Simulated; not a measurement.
Cell and atoms of amorphous Si$_{24}$O$_{48}$Mg:

```xyz
73
Lattice="10.2903 0.0000 0.0000 0.0000 10.2903 0.0000 0.0000 0.0000 10.2903" Properties=species:S:1:pos:R:3 pbc="T T T"
Si     9.2717     8.7195     1.3566
Si     9.2172     1.2278     4.7749
Si     5.1753     6.5822     1.4056
Si     3.0228    10.1790     8.0996
Si     7.9809     1.4542     7.3756
Si     6.7056     6.5985     8.0563
Si     1.0098     5.0072     8.4521
Si     6.5945     0.1172     1.3260
Si     9.4459     6.4384     6.4893
Si     3.2970     4.7267     3.8029
Si     6.2359     4.8167     3.3369
Si     2.3390     2.6888     1.9736
Si     3.6858     7.4023     3.0090
Si    10.1859     3.2003     0.3643
Si     5.3789     8.8595     9.5419
Si     5.1390     4.8636     6.0486
Si     3.1505     9.0524     5.1454
Si     8.0081     2.5716     2.2642
Si     3.7078     4.3807     9.8720
Si     3.7398    10.2652     2.7067
Si     9.8503     3.5217     6.4814
Si     5.0513     2.3760     7.8409
Si    10.2467     0.3739     9.2135
Si     0.1296     8.6592     4.3668
O      8.8828     1.5886     3.2116
O      1.7047     8.4888     4.6892
O      7.9062     1.1017     5.7614
O      2.4247     3.4130     3.4434
O      6.5851     5.8768     2.0848
O      3.6301     4.9722     5.3788
O      6.2362     5.3004     4.8798
O      0.1531     4.6026     9.8392
O      8.6537     2.9552     7.4509
O     10.1278     8.6501     2.7770
O     10.2453     1.9509     9.6626
O     10.1812     2.4298     5.3291
O      4.7392     3.4240     9.0597
O      9.4012     4.9388     5.8167
O      9.1287     7.2548     0.8070
O      1.4378     0.0760     8.5247
O      2.6494     6.1087     3.1868
O      7.9994     6.8456     7.0713
O      0.7529     2.7797     1.6658
O      7.0111     1.7001     1.3633
O      7.0927     5.7452     9.3287
O      2.9100     1.1703     1.9796
O      5.5410     7.9051     0.5670
O      3.0078     3.4606     0.7206
O      3.1288     8.7850     2.2701
O      3.5352     0.1388     4.3301
O      7.8370     9.4681     1.7666
O      4.7067     4.3700     3.0073
O      5.2244     3.2834     6.4843
O      6.4692     1.5580     7.9767
O      4.4735     5.5641     0.3604
O      4.1723     7.8884     4.5323
O      6.1549    10.1943    10.0644
O      6.1018     8.1290     8.3002
O      0.3165     6.3149     7.7156
O      8.7427     3.5713     1.1213
O      5.3267    10.2852     2.3557
O      3.8291     9.3062     9.2316
O      3.1569     9.2976     6.7318
O      9.7395     7.4839     5.2762
O      7.2852     3.6089     3.2583
O      0.8970     3.7664     7.3922
O      8.9731     0.3631     8.1423
O     10.0042     9.7212     0.2228
O      5.4374     5.8708     7.2587
O      2.5725     5.1010     8.9105
O     10.0093    10.1324     4.9085
O      3.7929     1.3180     7.8284
Mg     8.2219     5.6599     0.5278
```

The numbers are results of PBE, scalar-relativistic without spin-orbit coupling (plane waves to 420 eV, PAW), not measurements. The usual formal charges leave 2 electrons over, so the level spacing at the Fermi energy parts defect or band states and needn't be the band gap.

The cell was made by melting and quenching with the CHGNet potential and then relaxed with DFT. O atoms were pushed apart under 1.9 Å during the dynamics, to hinder bonds among them. The hot cell started wider than the set density and was brought back towards it in steps. It is the lowest in DFT energy of 2 quenches. It is a model cell: composition and starting density were chosen by hand, and all elements were melted together. No dispersion term was used. Its density started from a set value of 2.22 and ended at 2.23 g/cm³. The simulated quench (nominally 320 K/ps over its main leg) is rapid and tends to freeze in more defects than a deposited or slowly cooled glass has. A cell of this size samples the disorder only roughly. The volume was free in the relaxation, at fixed shape. Stress components on the final sampling reach 1.7 GPa.

Neighbours within Si-Si 2.60 Å, Si-O 1.90 Å, Si-Mg 2.82 Å, O-O 1.58 Å, O-Mg 2.48 Å, Mg-Mg 3.19 Å count as bonded. Two cations that share two anions don't count as bonded, nor two that share one unless they lie closer than Si-Si 2.38 Å, Si-Mg 2.74 Å, Mg-Mg 3.10 Å.

Give the coordination numbers, mean bond lengths and angles.


```
Property                                                                                             Result
---------------------------------  ------------------------------------------------------------------------
Mean coordination of Si by anions  3.92 (2 with 3, 22 with 4); 2 close contacts or bonds to cations besides
Mean coordination of O                                                           2.04 (46 with 2, 2 with 3)
Mean coordination of Mg by anions                                                           4.00 (1 with 4)
Mean Si-O bond                                                         1.638 Å (spread 0.024 Å, 94 counted)
Mean O-Mg bond                                                          2.057 Å (spread 0.194 Å, 4 counted)
Mean Si-Si bond                                                         2.337 Å (spread 0.000 Å, 1 counted)
Bond angle at Si                                                                   mean 109.4°, spread 5.0°
Bond angle at O                                                                   mean 138.4°, spread 16.5°
Bond angle at Mg                                                                  mean 107.7°, spread 12.6°
```

Which atoms depart from the most common coordination of their element?

O29 has 3 (Si11 1.68 Å, Si3 1.72 Å, Mg73 2.27 Å); O60 has 3 (Si14 1.67 Å, Si18 1.69 Å, Mg73 2.23 Å). Si3 and Si13 have 3 O each instead of 4, and are bonded to each other (2.337 Å).
